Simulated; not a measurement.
A structure of Au-slab on WC-type WC(0001), W-ended-slab (a run towards one local minimum of the spacing) (layers strained to one cell) off equilibrium:

```
CELL_PARAMETERS angstrom
      2.86725     0.00000     0.00000
     -1.43363     2.48311     0.00000
      0.00000     0.00000    35.87100
ATOMIC_POSITIONS crystal
  W  0.33333 0.66667 0.25090
  C  0.66667 0.33333 0.29049
  W  0.33333 0.66667 0.33007
  C  0.66667 0.33333 0.36966
  W  0.33333 0.66667 0.40924
  C  0.66667 0.33333 0.44883
  W  0.33333 0.66667 0.48842
  Au 0.66667 0.33333 0.55114
  Au 0.00000 0.00000 0.61713
  Au 0.33333 0.66667 0.68312
  Au 0.66667 0.33333 0.74911
```

Computed with PBE+D3(BJ) (plane waves to 420 eV, PAW). Scalar-relativistic, without spin–orbit coupling. Its k-point mesh 18×18×1, Fermi–Dirac width 0.05 eV. A dipole correction is on.

### Question
What forces act on the atoms (eV/Å, in the order given)?

### Answer
```csv
atom,Fx,Fy,Fz
W1,0.000,0.000,0.831
C2,0.000,0.000,-0.734
W3,0.000,0.000,-0.279
C4,0.000,0.000,0.054
W5,0.000,0.000,0.160
C6,0.000,0.000,0.706
W7,0.000,0.000,-0.925
Au8,0.000,0.000,0.037
Au9,0.000,0.000,-0.037
Au10,0.000,0.000,-0.197
Au11,0.000,0.000,0.383
```
